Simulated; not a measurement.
Base system: AgBr in the rock salt structure (space group Fm-3m, No. 225; a = 5.785 Å). Axes: x, y, z lie along the cube axes.

Structures relaxed with r2SCAN/PAW, scalar-relativistic without spin-orbit coupling.

Base:

Simulated powder pattern, Cu Kα, λ = 1.54184 Å (kinematic, ideal powder, no thermal factors, no anomalous dispersion; the 10 strongest lines at most, above 2 %, up to 2θ = 90°):

```json
[
 {"2θ (°)": "26.69", "I/Imax (%)": "4.7", "hkl": "(111)"},
 {"2θ (°)": "30.92", "I/Imax (%)": "100", "hkl": "(200)"},
 {"2θ (°)": "44.29", "I/Imax (%)": "72", "hkl": "(220)"},
 {"2θ (°)": "52.46", "I/Imax (%)": "2.0", "hkl": "(311)"},
 {"2θ (°)": "54.99", "I/Imax (%)": "25", "hkl": "(222)"},
 {"2θ (°)": "64.43", "I/Imax (%)": "11", "hkl": "(400)"},
 {"2θ (°)": "73.17", "I/Imax (%)": "31", "hkl": "(420)"},
 {"2θ (°)": "81.52", "I/Imax (%)": "23", "hkl": "(422)"}
]
```

Perturbation: uniaxial stress, 1 GPa compression along z; all other stress components relax to zero.

After the change:

Simulated powder pattern, Cu Kα, λ = 1.54184 Å (kinematic, ideal powder, no thermal factors, no anomalous dispersion; the 10 strongest lines at most, above 2 %, up to 2θ = 90°):

```tsv
2θ (°)	d (Å)	I/Imax (%)	hkl
30.67	2.915	100	(200)
31.60	2.831	46	(002)
43.92	2.061	36	(220)
44.61	2.031	69	(202)
55.11	1.667	36	(222)
63.86	1.458	11	(400)
72.50	1.304	16	(420)
73.00	1.296	15	(402)
74.51	1.273	14	(204)
81.23	1.184	23	(422)
```

The indices refer to the base's conventional cell; one index is shown for lines that coincide. The space group is now I4/mmm (No. 139).

Load acts through the strain it causes; cell and atoms are relaxed under it. Stability under load was not tested beyond the relaxation.
